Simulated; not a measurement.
A geometry from early in the relaxation of H2O on the 1x1 (101) surface of anatase TiO2 (cut with top plane O), one in a 2x1 cell, started at the site 'top O'.

Host crystal: anatase TiO2, with a band gap (PBE, scalar-relativistic without spin-orbit coupling).

```
CELL_PARAMETERS angstrom
      7.59752     0.00000     0.00000
      1.89938     5.20899     0.00000
      0.00000     0.00000    28.50000
ATOMIC_POSITIONS crystal
  O  0.14089 0.43645 0.33526
  O  0.64089 0.43645 0.33526
  Ti 0.06428 0.74287 0.36727
  Ti 0.56428 0.74287 0.36727
  O  0.28898 0.84409 0.35911
  O  0.78898 0.84409 0.35911
  O  0.46828 0.12690 0.38395
  O  0.96828 0.12690 0.38395
  Ti 0.19890 0.20438 0.38398
  Ti 0.69890 0.20438 0.38398
  O  0.11103 0.55589 0.41952
  O  0.61103 0.55589 0.41952
  O  0.21927 0.12291 0.45736
  O  0.71927 0.12291 0.45736
  Ti 0.13459 0.45914 0.48938
  Ti 0.63539 0.45848 0.48949
  O  0.36516 0.53831 0.49041
  O  0.86522 0.53788 0.49066
  O  0.04210 0.82947 0.50788
  O  0.54261 0.82929 0.50801
  Ti 0.27305 0.90699 0.50930
  Ti 0.77244 0.90864 0.50959
  O  0.18804 0.24695 0.54197
  O  0.68777 0.24645 0.54209
  O  0.29599 0.81205 0.57823
  O  0.79703 0.81230 0.57889
  Ti 0.20828 0.16431 0.61342
  Ti 0.70823 0.16479 0.61448
  O  0.43914 0.24152 0.61427
  O  0.93885 0.24176 0.61441
  O  0.11827 0.52531 0.63877
  O  0.61799 0.52490 0.63913
  Ti 0.34260 0.62484 0.63051
  Ti 0.84364 0.62518 0.63105
  O  0.26773 0.93222 0.66219
  O  0.76542 0.93151 0.66297
  O  0.31060 0.89923 0.76550
  H  0.27634 0.02110 0.73918
  H  0.43769 0.78924 0.75803
```

Slab: 39 atoms, 9.4 Å thick at the start under the adsorbate (thin: gaps and levels are the slab's own); k 3x4x1, smearing 0.01 eV, dipole-corrected; one frame; no symmetry held; no spin, no spin-orbit, no U.

Problem. Which of the free atoms feel forces over three tenths of the largest with PBE with D3(BJ) dispersion, and what are they? Held atoms (counted from 1): 1, 2, 3, 4, 5, 6, 7, 8, 9, 10, 11, 12, 13, 14.

Solution. 

```json
[
 {"atom": "H38", "Fx (eV/Å)": "0.02", "Fy": "-0.49", "Fz": "0.36"},
 {"atom": "O37", "Fx (eV/Å)": "0.06", "Fy": "0.26", "Fz": "-0.38"}
]
```
